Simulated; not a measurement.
## Thickness series in TiN

Take TiN in the rock salt structure (space group Fm-3m, No. 225) as the base.

```xyz
2
Lattice="0.0000 2.1020 2.1020 2.1020 0.0000 2.1020 2.1020 2.1020 0.0000" Properties=species:S:1:pos:R:3 pbc="T T T"
N      0.0000     0.0000     0.0000
Ti     2.1020     2.1020     2.1020
```

Cartesian axes are those of the cell as printed.

Free-standing slabs (2 atom(s) a layer) normal to the z axis with 15 Å of vacuum; in-plane cell held at bulk.

The values are results of plane-wave PAW DFT at the PBEsol level (unnamed code 420 eV), without spin-orbit coupling, not measurements.

Notes on the quantities. excess energy per area of both faces: slab less bulk energy over the cell's area: twice a surface energy; uncertain by up to 0.3 J/m²; layer's space group: with vacuum.

| variant | excess energy per area of both faces | thickness between the outermost nuclei | shortest interatomic distance | layer's space group |
|---|---|---|---|---|
| base | – | – | 2.102 Å | – |
| 1 layer | – | – | 2.102 Å | P4/mmm (No. 123) |
| 2 layers | 3.2 J/m² | 2.18 Å | [?] | P4/nmm (No. 129) |
| 3 layers | 3.0 J/m² | 4.34 Å | 1.973 Å | P4/mmm (No. 123) |
| 4 layers | 3.1 J/m² | 6.39 Å | 1.952 Å | P4/nmm (No. 129) |
| 5 layers | 3.0 J/m² | 8.53 Å | 1.989 Å | P4/mmm (No. 123) |
| 6 layers | 2.9 J/m² | 10.61 Å | [?] | P4/nmm (No. 129) |
| 7 layers | 3.1 J/m² | 12.72 Å | 1.978 Å | P4/mmm (No. 123) |

**Question.** What belongs in the blanks?

**Answer.** 
- 2 layers, shortest interatomic distance: 2.042 Å
- 6 layers, shortest interatomic distance: 1.965 Å

The excess energy carries the mismatch between the slab's and the bulk's meshes. No phonon test of stability was made. The final runs are not spin-polarised. An odd electron count without spin: TiN.
